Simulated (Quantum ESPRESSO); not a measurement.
# Variants of one calculation on B6Ni3Lu2 (P1, 11 atoms in the cell)

```xyz
11
Lattice="3.8150 -4.3125 0.0000 3.8150 4.3125 0.0000 0.0000 0.0000 3.4390" Properties=species:S:1:pos:R:3 pbc="T T T"
B      1.8002     1.3428     1.7319
B      5.8638    -1.3412     1.7304
B      1.8034    -1.3398     1.7308
B      5.8255     1.3781     1.6520
Ni    -0.0159    -0.0009     1.7308
B      2.8923     0.0039     1.7255
B      4.7678    -0.0108     1.7111
Ni     1.6884    -0.0137     0.0147
Ni     5.9318    -0.0073     0.0080
Lu     3.8002    -1.9131    -0.0116
Lu     3.7924     1.9020     0.0130
```
Moments meant for the start (each program seeds them in its own way; μB, in the order of the atoms B B B B Ni B B Ni Ni Lu Lu): 0.0 0.0 0.0 0.0 2.0 0.0 0.0 2.0 2.0 0.0 0.0.

Base run A: PBEsol, PSlibrary PAW (PBE) pseudopotentials (Quantum ESPRESSO 7.5), self-consistent single point.

Its settings: ecutwfc = 50 Ry; ecutrho = 400 Ry; occupations = smearing; smearing = methfessel-paxton; degauss = 0.0073499 Ry; nspin = 2; input_dft = pbesol; K_POINTS = automatic 2 2 3 0 0 0; conv_thr = 1e-10 Ry; mixing_beta = 0.3.

The starting cell comes from a database of published, mostly measured structures (it also holds non-ambient and calculated ones), without a prior relaxation at this level. Its atoms were displaced at random from the sites of space group no. 65. The moments shrank to a small part of their start, a low-spin state that need not be the lowest. In the base run, with a pressure of about -7 GPa the cell is away from its equilibrium volume at this level. In the base run, forces exceed 1 eV/Å. Without a gap this mesh is coarse (it stands for a supercell whose shortest vector is 10 Å).

ΔF is the free energy per atom less that of run A. A dash stands where there is no value to compare (another energy zero or no entropy term, no result, no spin, no clean gap, or a mesh too coarse for one). Absolute energies have different zeros for different potentials, functionals, Hubbard and dispersion terms and are not compared across them.

Runs G sample the zone with one or two k-points, far too few for so small a cell.

```json
[
 {"run": "A", "change": "base", "ΔF (meV/atom)": "0.00", "pressure (GPa)": "-6.96", "largest force (eV/Å)": "1.995", "size of the net moment (μB/atom)": "0.03", "k-points": "8"},
 {"run": "B", "change": "smearing: methfessel-paxton → fermi-dirac; degauss: 0.0073499 Ry → 0.02205 Ry", "ΔF (meV/atom)": "-57.6", "pressure (GPa)": "-6.23", "largest force (eV/Å)": "1.945", "size of the net moment (μB/atom)": "0.00", "k-points": "8"},
 {"run": "C", "change": "ecutrho: 400 Ry → 200 Ry", "ΔF (meV/atom)": "0.43", "pressure (GPa)": "-6.95", "largest force (eV/Å)": "1.992", "size of the net moment (μB/atom)": "0.03", "k-points": "8"},
 {"run": "D", "change": "ecutwfc: 50 Ry → 20 Ry; ecutrho: 400 Ry → 160 Ry", "ΔF (meV/atom)": "2473.0", "pressure (GPa)": "-172.42", "largest force (eV/Å)": "1.919", "size of the net moment (μB/atom)": "0.00", "k-points": "8"},
 {"run": "E", "change": "opposed starting moments (0 0 0 0 2 0 0 -2 -2 0 0 μB)", "ΔF (meV/atom)": "–", "pressure (GPa)": "-6.96", "largest force (eV/Å)": "1.995", "size of the net moment (μB/atom)": "0.03", "k-points": "8"},
 {"run": "F", "change": "vdw_corr: default → grimme-d3; dftd3_version: default → 4; dftd3_threebody: default → true [PBEsol-D3(BJ) with three-body term]", "ΔF (meV/atom)": "–", "pressure (GPa)": "-10.87", "largest force (eV/Å)": "1.992", "size of the net moment (μB/atom)": "0.03", "k-points": "8"},
 {"run": "G", "change": "K_POINTS: automatic 2 2 3 0 0 0 → automatic 1 1 1 0 0 0", "ΔF (meV/atom)": "338.7", "pressure (GPa)": "-2.31", "largest force (eV/Å)": "2.117", "size of the net moment (μB/atom)": "0.00", "k-points": "1"},
 {"run": "H", "change": "mixing_beta: 0.3 → 0.9", "ΔF (meV/atom)": "0.00", "pressure (GPa)": "-6.96", "largest force (eV/Å)": "1.995", "size of the net moment (μB/atom)": "0.03", "k-points": "8"},
 {"run": "I", "change": "tot_magnetization: default → 7", "ΔF (meV/atom)": "449.0", "pressure (GPa)": "-0.42", "largest force (eV/Å)": "1.524", "size of the net moment (μB/atom)": "0.64", "k-points": "8"},
 {"run": "J", "change": "force_symmorphic: default → true", "ΔF (meV/atom)": "0.00", "pressure (GPa)": "-6.96", "largest force (eV/Å)": "1.995", "size of the net moment (μB/atom)": "0.03", "k-points": "8"}
]
```

Run D against A: The free energy goes up by 2.47 eV/atom, the pressure goes from -6.96 to -172.4 GPa and the largest force goes from 1.995 to 1.919 eV/Å.

Run F against A: The pressure goes from -6.96 to -10.87 GPa and the largest force moves little (1.995 to 1.992 eV/Å).
